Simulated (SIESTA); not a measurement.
Worked example: self-consistent single point of Zr₂Al₃Zn (R3m, 6 atoms in the cell) in SIESTA.

Method of the run: LDA PW92, numerical atomic orbitals TZDP, PseudoDojo LDA standard norm-conserving potentials (rewritten from UPF to PSML) (SIESTA 5.4.2).

```
CELL_PARAMETERS angstrom
      2.63996     1.52418     4.22622
     -2.63996     1.52418     4.22622
      0.00000    -3.04836     4.22622
ATOMIC_POSITIONS crystal
  Zr 0.62846 0.62846 0.62846
  Zr 0.37549 0.37549 0.37549
  Al 0.00000 0.50000 0.00000
  Al 0.00000 0.00000 0.50000
  Al 0.50000 0.00000 0.00000
  Zn 0.00000 0.00000 0.00000
```

Reference input (self-consistent single point, DFT, LDA PW92, numerical atomic orbitals DZP, PseudoDojo LDA standard norm-conserving potentials (rewritten from UPF to PSML)): XC.functional = LDA; XC.authors = PW92; potentials = PseudoDojo LDA standard; PAO.BasisSize = DZP; PAO.EnergyShift = 0.005 Ry; MeshCutoff = 350 Ry; kgrid.MonkhorstPack = 3 3 3; OccupationFunction = MP; OccupationMPOrder = 0; ElectronicTemperature = 1160.45 K; MaxSCFIterations = 150; SCF.Mixer.Method = Pulay. This run's input differs from it in these lines:

```diff
@@ -29,3 +29,3 @@
 XC.authors                   PW92
-PAO.BasisSize                DZP
+PAO.BasisSize                TZDP
 PAO.EnergyShift              0.005 Ry
```

The program printed (abridged):

```
reinit: Reading from file input.fdf

reinit: System Name: Zr2Al3Zn
reinit: System Label: Zr2Al3Zn

POLgen: Polarization orbital for state 3p
Split-norm parameter is too small, (degenerate 2nd zeta):   0.150000
stopping program

Stopping Program from Node:    0
Stopping Program from Node:    0
```

The program stopped before any SCF iteration, while it built the basis of Al: TZDP asks for a second polarization orbital on the 3p shell, and at a split norm of 0.15 this second zeta came out degenerate. The reference input with DZP, which needs only one polarization orbital, ran to convergence.

The starting cell comes from a database of computed structures (which also holds hypothetical and non-ambient phases and stackings), without a prior relaxation at this level. Its lattice was rescaled by up to half a per cent. One atom was moved a little off its site on purpose.
